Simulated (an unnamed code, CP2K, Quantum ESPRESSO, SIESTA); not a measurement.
Sr₂Sb (P1, 6 atoms in the cell) computed with different codes at matched settings

Self-consistent single point, at a second geometry (atoms moved at random). First geometry:

```xyz
6
Lattice="-2.5296 2.5296 8.9255 2.5296 -2.5296 8.9255 2.5296 2.5296 -8.9255" Properties=species:S:1:pos:R:3 pbc="T T T"
Sr     2.5296     0.0000     0.0000
Sr     0.0000     2.5296     0.0000
Sr     0.0000     0.0000     5.7464
Sr     0.0000     0.0000    12.1046
Sb     0.0000     0.0000     2.4040
Sb     0.0000     0.0000    15.4470
```

Second geometry:
```xyz
6
Lattice="-2.5296 2.5296 8.9255 2.5296 -2.5296 8.9255 2.5296 2.5296 -8.9255" Properties=species:S:1:pos:R:3 pbc="T T T"
Sr     2.5037    -0.0283     0.0411
Sr    -0.0343     2.5268    -0.0580
Sr    -0.0228     0.0430     5.7625
Sr     0.0179    -0.0176    12.0582
Sb     0.0210    -0.0309     2.4661
Sb     0.0442     0.0366    15.4320
```

Shared settings, as the unnamed code writes them: kpoints.mp_grid.grid = 4 4 4; scf.occupations.method = fermi_dirac; scf.occupations.width = 0.1 eV. Potentials and cutoffs stand in the table.

```csv
code,model,ΔF from the first geometry (meV/atom),pressure (GPa),largest force (eV/Å),cutoff
Quantum ESPRESSO,"PBEsol, GBRV 1.5 ultrasoft (PBESOL) pseudopotentials",5.7,-1.46,0.352,40 Ry
CP2K,"PBEsol, GPW, DZVP-MOLOPT-PBE-GTH basis, GTH-PBE potentials (POTENTIAL_UZH)",5.7,-0.46,0.344,grid 500 Ry
unnamed code,"PBEsol, PAW files made with PBE",5.7,-1.44,0.353,default
SIESTA,"GGA PBEsol, numerical atomic orbitals DZP, PseudoDojo PBEsol standard norm-conserving potentials (rewritten from UPF to PSML)",11.1,1.82,0.624,grid 300 Ry
```

Size of the force on each atom (eV/Å): Sizes of forces hide their directions.

```
code                Sr1    Sr2    Sr3    Sr4    Sb5    Sb6
----------------  -----  -----  -----  -----  -----  -----
Quantum ESPRESSO  0.133  0.153  0.078  0.194  0.352  0.181
CP2K              0.136  0.154  0.087  0.207  0.344  0.169
unnamed           0.133  0.153  0.078  0.194  0.353  0.181
SIESTA            0.227  0.264  0.155  0.363  0.624  0.321
```

No clean gap comes from Quantum ESPRESSO, CP2K and SIESTA: levels at the Fermi energy touch, overlap or are partly filled at this smearing.

On the unnamed code's run: spin-orbit coupling is off.

The spread over the programs that give each value: ΔF from the first geometry within 5.4 meV/atom; pressure within 3.28 GPa; largest force within 0.280 eV/Å.

CP2K and SIESTA use small atom-centred bases, whose incompleteness enters pressures, forces and empty levels differently from a plane-wave cutoff. The unnamed code's pressure is given at a fixed set of plane waves, as the other plane-wave codes print theirs. In the pressure, SIESTA (by 3.27) lies more than 1 GPa from the median of the plane-wave programs. In the force vectors, SIESTA (by 0.272) lies more than 0.08 eV/Å from the median of the plane-wave programs.

The starting cell comes from a database of computed structures (which also holds hypothetical and non-ambient phases and stackings), without a prior relaxation at this level. Its lattice was rescaled by a random factor within 2.5 % of one. For this run, on top of that: atoms moved at random.

Keys are those of the unnamed code.
